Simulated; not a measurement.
Cs2AgBiBr6: uniaxial strain ε_zz = +3.00 %

Start from Cs$_{2}$AgBiBr$_{6}$ (space group Fm-3m, No. 225; a = 11.4791 Å). Axes: x, y, z lie along the cube axes.

Perturbation: uniaxial strain ε_zz = +3.00 %, all other strain components held at zero, atoms relaxed at fixed cell.

All numbers come from PBE (plane waves to 420 eV, PAW, no SOC). Γ-centred 5×5×5 mesh, Fermi–Dirac width 0.05 eV.

```json
[
 {"quantity": "space group", "base": "Fm-3m (No. 225)", "changed": "I4/mmm (No. 139)", "shift": "–"},
 {"quantity": "shortest interatomic distance", "base": "2.854 Å", "changed": "2.843 Å", "shift": "-0.0116 Å"},
 {"quantity": "energy relative to the base (free energy F)", "base": "0 meV/atom", "changed": "+2.8 meV/atom", "shift": "+2.8 meV/atom"},
 {"quantity": "pressure (mean of the normal stresses, compression positive)", "base": "-0.1 kbar", "changed": "-5.1 kbar", "shift": "-5.0 kbar"},
 {"quantity": "band gap", "base": "1.33 eV", "changed": "1.31 eV", "shift": "-0.02 eV"},
 {"quantity": "gap character", "base": "–", "changed": "indirect, X → N", "shift": "–"},
 {"quantity": "smallest direct gap", "base": "2.30 eV", "changed": "2.27 eV", "shift": "-0.03 eV"},
 {"quantity": "stress (xx, yy, zz, yz, xz, xy; compression positive)", "base": "–", "changed": "(-0.41, -0.41, -0.71, 0.00, 0.00, 0.00) GPa", "shift": "–"}
]
```

With Bi present, leaving out spin-orbit coupling can change the band edges. Stability against distortions was not tested. k-point labels follow each cell's own Brillouin zone.

The program is a quantum-chemistry and plane-wave code.
